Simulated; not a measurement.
zinc blende ZnSe, (001) cell, strained to Ge +1.0% (held in plane at the lattice of Ge strained by +1 %): strain +1.60 and +1.60 % in plane, -1.83 % along the normal after relaxing.

```
CELL_PARAMETERS angstrom
      4.11843     0.00000     0.00000
      0.00000     4.11843     0.00000
      0.00000     0.00000     5.62780
ATOMIC_POSITIONS crystal
  Zn 0.00000 0.00000 0.00000
  Se 0.50000 0.00000 0.25000
  Zn 0.50000 0.50000 0.50000
  Se 0.00000 0.50000 0.75000
```

Levels used, each named beside its values: PBE (plane waves to 420 eV, PAW); r2SCAN (plane waves to 500 eV, PAW); PBE with spin-orbit coupling (plane waves to 420 eV, PAW); HSE06 (plane waves to 420 eV, PAW); HSE06 with spin-orbit coupling (plane waves to 420 eV, PAW). Geometries and values that name no level are of the first. Values not marked SOC have no spin–orbit coupling; PBE gaps are too small against experiment. Its k-point mesh 8×8×6, Fermi–Dirac width 0.01 eV. HSE06 ran on meshes of its own (5×5×4, 4×4×3); its edges and gaps are taken over the mesh and over extra points off it, mostly where PBE has its edges.

All levels ran on one geometry.

| level | mesh | gap (eV) | valence edge over the mean potential (eV) | conduction edge (eV) |
|---|---|---|---|---|
| PBE | 8×8×6 | 1.02 | 1.34 | 2.36 |
| r2SCAN | 8×8×6 | 1.58 | 1.02 | 2.60 |
| HSE06 | 5×5×4 | (withheld) | (withheld) | (withheld) |
| PBE+SOC | 8×8×6 | 0.93 | 1.43 | 2.36 |
| HSE06+SOC | 4×4×3 | (withheld) | (withheld) | (withheld) |

Task: Complete the blanks.

Result: 
- HSE06, gap (eV): 2.11
- HSE06, valence edge over the mean potential (eV): 0.71
- HSE06, conduction edge (eV): 2.82
- HSE06+SOC, gap (eV): 2.01
- HSE06+SOC, valence edge over the mean potential (eV): 0.82
- HSE06+SOC, conduction edge (eV): 2.83
